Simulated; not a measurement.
Starting geometry of a relaxation of a model of amorphous In9Ga9Zn9O41Nb2, as a machine-learned potential (CHGNet) left it. It is a model cell: composition and starting density were chosen by hand, and all elements were melted together.

```yaml
crystal:
  lattice:
    - [9.61579, 0.00000, 0.00000]
    - [0.00000, 9.61579, 0.00000]
    - [0.00000, 0.00000, 9.61579]
  atoms:
    - { symbol: In, position: [0.04850, 0.37003, 0.77763] }
    - { symbol: In, position: [0.47802, 0.66292, 0.52972] }
    - { symbol: In, position: [0.26077, 0.94137, 0.30538] }
    - { symbol: In, position: [0.11359, 0.99908, 0.62982] }
    - { symbol: In, position: [0.40894, 0.87596, 0.95737] }
    - { symbol: In, position: [0.58946, 0.51254, 0.88009] }
    - { symbol: In, position: [0.54533, 0.20703, 0.24267] }
    - { symbol: In, position: [0.48551, 0.02600, 0.57821] }
    - { symbol: In, position: [0.82346, 0.58006, 0.61727] }
    - { symbol: Ga, position: [0.07632, 0.02068, 0.93457] }
    - { symbol: Ga, position: [0.59245, 0.85639, 0.25896] }
    - { symbol: Ga, position: [0.94115, 0.78161, 0.29546] }
    - { symbol: Ga, position: [0.04069, 0.14452, 0.24933] }
    - { symbol: Ga, position: [0.80958, 0.01969, 0.47078] }
    - { symbol: Ga, position: [0.25266, 0.59718, 0.85103] }
    - { symbol: Ga, position: [0.27674, 0.27616, 0.45950] }
    - { symbol: Ga, position: [0.91849, 0.71263, 0.96018] }
    - { symbol: Ga, position: [0.55463, 0.17108, 0.88718] }
    - { symbol: Zn, position: [0.70986, 0.86001, 0.75019] }
    - { symbol: Zn, position: [0.36957, 0.61845, 0.21003] }
    - { symbol: Zn, position: [0.77261, 0.00882, 0.06183] }
    - { symbol: Zn, position: [0.92748, 0.33652, 0.45471] }
    - { symbol: Zn, position: [0.27016, 0.28002, 0.02422] }
    - { symbol: Zn, position: [0.70915, 0.53827, 0.24759] }
    - { symbol: Zn, position: [0.82756, 0.15477, 0.72898] }
    - { symbol: Zn, position: [0.80707, 0.30708, 0.05991] }
    - { symbol: Zn, position: [0.61198, 0.34648, 0.56517] }
    - { symbol: O, position: [0.53943, 0.32183, 0.77515] }
    - { symbol: O, position: [0.77296, 0.67633, 0.83449] }
    - { symbol: O, position: [0.23156, 0.16456, 0.30600] }
    - { symbol: O, position: [0.60835, 0.54379, 0.65286] }
    - { symbol: O, position: [0.94603, 0.70498, 0.48092] }
    - { symbol: O, position: [0.60596, 0.89317, 0.07195] }
    - { symbol: O, position: [0.63979, 0.43217, 0.08545] }
    - { symbol: O, position: [0.87206, 0.95436, 0.64749] }
    - { symbol: O, position: [0.31847, 0.58775, 0.41200] }
    - { symbol: O, position: [0.09600, 0.63836, 0.29056] }
    - { symbol: O, position: [0.48373, 0.00074, 0.34328] }
    - { symbol: O, position: [0.19476, 0.84451, 0.49625] }
    - { symbol: O, position: [0.59092, 0.83660, 0.58155] }
    - { symbol: O, position: [0.44352, 0.17480, 0.04794] }
    - { symbol: O, position: [0.75759, 0.16242, 0.20335] }
    - { symbol: O, position: [0.33549, 0.81143, 0.15432] }
    - { symbol: O, position: [0.95297, 0.42550, 0.98268] }
    - { symbol: O, position: [0.76163, 0.45734, 0.42792] }
    - { symbol: O, position: [0.04604, 0.93804, 0.23934] }
    - { symbol: O, position: [0.29560, 0.12948, 0.59183] }
    - { symbol: O, position: [0.96985, 0.13035, 0.44082] }
    - { symbol: O, position: [0.24591, 0.40194, 0.85624] }
    - { symbol: O, position: [0.46358, 0.31649, 0.41456] }
    - { symbol: O, position: [0.42533, 0.65138, 0.92600] }
    - { symbol: O, position: [0.10173, 0.16113, 0.05957] }
    - { symbol: O, position: [0.03652, 0.58579, 0.69530] }
    - { symbol: O, position: [0.99126, 0.34802, 0.24800] }
    - { symbol: O, position: [0.52988, 0.99250, 0.80496] }
    - { symbol: O, position: [0.86419, 0.35188, 0.66242] }
    - { symbol: O, position: [0.25766, 0.45505, 0.14221] }
    - { symbol: O, position: [0.77408, 0.88937, 0.33397] }
    - { symbol: O, position: [0.74760, 0.16144, 0.91722] }
    - { symbol: O, position: [0.29003, 0.65091, 0.66644] }
    - { symbol: O, position: [0.92027, 0.90699, 0.96162] }
    - { symbol: O, position: [0.13682, 0.40365, 0.51477] }
    - { symbol: O, position: [0.21731, 0.92577, 0.84462] }
    - { symbol: O, position: [0.55918, 0.67153, 0.30401] }
    - { symbol: O, position: [0.03897, 0.14370, 0.77826] }
    - { symbol: O, position: [0.10530, 0.65061, 0.97631] }
    - { symbol: O, position: [0.67532, 0.14045, 0.54994] }
    - { symbol: O, position: [0.87219, 0.65621, 0.14847] }
    - { symbol: Nb, position: [0.14415, 0.62690, 0.51656] }
    - { symbol: Nb, position: [0.06598, 0.50369, 0.14202] }
```

Method: PBE, scalar-relativistic without spin-orbit coupling (plane waves to 420 eV, PAW). Sampling: the zone centre alone; Fermi-Dirac width 0.02 eV; no spin polarisation. The cell may change its shape at fixed volume.

Cut-offs for bonds: In-In 3.12 Å, In-Ga 2.90 Å, In-Zn 2.90 Å, In-O 2.60 Å, In-Nb 3.12 Å, Ga-Ga 2.68 Å, Ga-Zn 2.68 Å, Ga-O 2.22 Å, Ga-Nb 2.90 Å, Zn-Zn 2.68 Å, Zn-O 2.48 Å, Zn-Nb 2.90 Å, O-O 1.58 Å, O-Nb 2.53 Å, Nb-Nb 3.12 Å. Two cations that share two anions don't count as bonded, nor two that share one unless they lie closer than In-In 3.04 Å, In-Ga 2.82 Å, In-Zn 2.82 Å, In-Nb 3.04 Å, Ga-Ga 2.61 Å, Ga-Zn 2.61 Å, Ga-Nb 2.82 Å, Zn-Zn 2.61 Å, Zn-Nb 2.82 Å, Nb-Nb 3.04 Å.

Task: What does the relaxation do?

Result: The energy falls by 5 meV/atom in 15 steps, and the largest force component goes from 0.54 to 0.020 eV/Å. Self-consistency was reached. Stress components of up to 0.3 GPa stay. Mean coordination at one set of cut-offs (metal atoms count anions alone where O, N, F or Cl are present): In 5.00 to 5.00, Ga 4.22 to 4.22, Zn 4.33 to 4.33, O 3.29 to 3.29, Nb 6.50 to 6.50.

Task: Which 12 atoms move most, and how (Å, apart from the cell's own change and a common shift)?

Result: 
```json
[
 {"atom": "O36", "dx": "-0.02", "dy": "0.14", "dz": "-0.02"},
 {"atom": "In1", "dx": "-0.05", "dy": "-0.03", "dz": "0.12"},
 {"atom": "O35", "dx": "-0.10", "dy": "0.02", "dz": "-0.01"},
 {"atom": "Zn19", "dx": "-0.05", "dy": "-0.04", "dz": "-0.08"},
 {"atom": "Ga10", "dx": "0.03", "dy": "-0.07", "dz": "0.07"},
 {"atom": "In4", "dx": "0.07", "dy": "-0.01", "dz": "0.07"},
 {"atom": "O40", "dx": "-0.09", "dy": "0.01", "dz": "-0.01"},
 {"atom": "O42", "dx": "-0.09", "dy": "0.02", "dz": "0.00"},
 {"atom": "O44", "dx": "-0.07", "dy": "0.06", "dz": "0.04"},
 {"atom": "O62", "dx": "0.02", "dy": "0.02", "dz": "-0.08"},
 {"atom": "O67", "dx": "-0.05", "dy": "0.03", "dz": "-0.06"},
 {"atom": "O33", "dx": "0.05", "dy": "-0.06", "dz": "-0.02"}
]
```
